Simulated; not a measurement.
The parent structure is PbTiO₃ in the cubic perovskite structure (space group Pm-3m, No. 221; a = 3.919 Å). Axes: x, y, z lie along the cube axes.

All numbers come from an electronic-structure code, PBEsol, PAW, cutoff 420 eV, spin-orbit coupling left out.

Strains are applied to the cell and any free atomic positions relax; under biaxial strain the out-of-plane vector relaxes too.

One change was made to it. Results:

```csv
quantity,base,after
band gap,1.57 eV,1.42 eV
pressure,0.01 GPa,18.12 GPa
energy relative to the base (free energy F),0 meV/atom,+49 meV/atom
```

Which change produced these results?
(A) biaxial strain −2.78 %, plane normal [110], relaxed out of plane
(B) isotropic strain −2.62 %
(C) uniaxial strain ε_xx = −2.48 %

B, isotropic strain −2.62 %. For comparison, the energy relative to the base in the other runs: biaxial strain −2.78 %, plane normal [110], relaxed out of plane gives +22 meV/atom; uniaxial strain ε_xx = −2.48 % gives +8.1 meV/atom.

With Pb present, leaving out spin-orbit coupling can change the band edges. Stability against distortions was not tested. All final runs are without spin polarisation. Many cubic perovskites are stable only at high temperature; tilts and polar distortions were not tested. This is not the structure that PbTiO3 has at room temperature and ambient pressure.
